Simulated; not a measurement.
## (PbTiO3)4/(NaTaO3)4 cubic perovskite (001) superlattice on PbTiO3 (PbTiO3 and NaTaO3 held in this type, which need not be the stable form; untilted, as the cell's symmetry holds it, where a distortion can lie lower; ending in P4mm with a mean c/a of 1.05, so no longer cubic)

A (001) superlattice of 4 unit cells of PbTiO3 and 4 of NaTaO3 (both in the cubic perovskite type), in-plane lattice that of PbTiO3; the cell holds Pb4O24Ti4Na4Ta4 (PbTiO3 and NaTaO3 held in this type, which need not be the stable form; untilted, as the cell's symmetry holds it, where a distortion can lie lower; ending in P4mm with a mean c/a of 1.05, so no longer cubic).

All values below come from PBE (plane waves to 420 eV, PAW). Scalar-relativistic, without spin–orbit coupling; the runs are not spin-polarised; with elements this heavy it can move edges by tenths of an eV. Its k-point mesh 9×9×1, Fermi–Dirac width 0.05 eV.

```
Quantity                                                                                                                               Value
-----------------------  -------------------------------------------------------------------------------------------------------------------
period                                                                                                                               33.17 Å
in-plane lattice vector                                                                                                              3.967 Å
band offsets             not given, since the middle of a layer isn't like its bulk (the averaged potential bends, or planes rumple or pair)
```

```
CELL_PARAMETERS angstrom
      3.96653     0.00000     0.00000
      0.00000     3.96653     0.00000
      0.00000     0.00000    33.17352
ATOMIC_POSITIONS crystal
  Pb 0.00000 0.00000 0.00711
  O  0.50000 0.50000 0.98960
  Ti 0.50000 0.50000 0.06480
  O  0.50000 0.00000 0.05459
  O  0.00000 0.50000 0.05459
  Pb 0.00000 0.00000 0.13471
  O  0.50000 0.50000 0.11806
  Ti 0.50000 0.50000 0.19284
  O  0.50000 0.00000 0.18248
  O  0.00000 0.50000 0.18248
  Pb 0.00000 0.00000 0.26267
  O  0.50000 0.50000 0.24609
  Ti 0.50000 0.50000 0.32078
  O  0.50000 0.00000 0.31042
  O  0.00000 0.50000 0.31042
  Pb 0.00000 0.00000 0.39058
  O  0.50000 0.50000 0.37405
  Ti 0.50000 0.50000 0.44835
  O  0.50000 0.00000 0.43838
  O  0.00000 0.50000 0.43838
  Na 0.00000 0.00000 0.50973
  O  0.50000 0.50000 0.50124
  Ta 0.50000 0.50000 0.56678
  O  0.50000 0.00000 0.56103
  O  0.00000 0.50000 0.56103
  Na 0.00000 0.00000 0.63271
  O  0.50000 0.50000 0.62322
  Ta 0.50000 0.50000 0.68867
  O  0.50000 0.00000 0.68297
  O  0.00000 0.50000 0.68297
  Na 0.00000 0.00000 0.75476
  O  0.50000 0.50000 0.74514
  Ta 0.50000 0.50000 0.81058
  O  0.50000 0.00000 0.80489
  O  0.00000 0.50000 0.80489
  Na 0.00000 0.00000 0.87654
  O  0.50000 0.50000 0.86704
  Ta 0.50000 0.50000 0.93263
  O  0.50000 0.00000 0.92656
  O  0.00000 0.50000 0.92656
```
